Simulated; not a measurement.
Take PbS in the rock salt structure (space group Fm-3m, No. 225; a = 5.975 Å) as the base.

The other end (x = 1) is PbTe in the rock salt structure (space group Fm-3m, No. 225): 34.89 Å³/atom, gap 1.10 eV.

Method: Kohn–Sham DFT with the r2SCAN functional, run with PAW and 500 eV plane waves, no spin-orbit coupling, earlier PAW set.

For the base:

| Quantity | Value |
|---|---|
| Band gap | 0.70 eV |

Modification: Te replaces 75.0 % of the S, ordered in a cell of 8 atoms (starting symmetry Cmmm) and fully relaxed.

Starting cell:

```yaml
crystal:
  lattice:
    - [0.00000, -3.20207, -3.20207]
    - [-6.40415, 3.20207, -3.20207]
    - [6.40415, 3.20207, -3.20207]
  atoms:
    - { symbol: Te, position: [0.00000, 0.00000, 0.00000] }
    - { symbol: S, position: [0.50000, 0.00000, 0.50000] }
    - { symbol: Te, position: [0.50000, 0.50000, 0.00000] }
    - { symbol: Te, position: [0.00000, 0.50000, 0.50000] }
    - { symbol: Pb, position: [0.00000, 0.75000, 0.25000] }
    - { symbol: Pb, position: [0.50000, 0.75000, 0.75000] }
    - { symbol: Pb, position: [0.50000, 0.25000, 0.25000] }
    - { symbol: Pb, position: [0.00000, 0.25000, 0.75000] }
```

Question: Predict the new gap character, mean first-shell distances, hole mass, band gap and mixing energy.

Answer: The gap character (in this cell's own zone, which can be folded) is direct at T; the mean first-shell distances is S–Pb 3.089 Å (end compound 2.987 Å), Te–Pb 3.240 Å (end compound 3.268 Å); the hole mass comes out as 0.066 mₑ along a, 0.21 mₑ along b, 0.17 mₑ along c (at T; axes of the conventional Cmmm cell, a = 9.05 Å, b = 12.80 Å, c = 4.53 Å); the band gap grows by 0.024 eV (0.70 eV → 0.73 eV); the mixing energy amounts to +32 meV/atom.

Each cell is one ordered arrangement of few atoms, which overstates ordering effects compared with a random alloy. Spin-orbit coupling, left out here, narrows the gaps of lead chalcogenides strongly, and by more than the small gap change found here, so the sign of that change isn't settled. Masses are band curvatures over ±0.01 Å⁻¹ around the edge. Stability against distortions was not tested. k-point labels follow each cell's own Brillouin zone.
